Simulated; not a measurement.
Consider BN (space group P6_3/mmc, No. 194; a = 2.506 Å, c = 6.615 Å; layered, stacked along the Cartesian z axis). Axes: x lies along a and z along c of the hexagonal cell.

The values are results of PBE-D3(BJ)/PAW, without spin-orbit coupling, not measurements.

Base values:

The band gap is 4.24 eV and the pressure comes out as 0.00 GPa. The smallest direct gap is 4.64 eV.

Modification: uniaxial strain ε_xx = −3.00 %, all other strain components held at zero; the atoms relax in the strained cell.

How does this affect the energy relative to the base?

The energy grows by 23 meV/atom.

What does the calculation give for the band gap after the change?

The band gap shrinks by 0.06 eV to 4.18 eV.

How does this affect the pressure?

The pressure (mean of the normal stresses, compression positive) goes from zero to 11.72 GPa.

What does the calculation give for the smallest direct gap after the change?

The smallest direct gap rises by 0.10 eV to 4.74 eV.

Stability against distortions was not tested.
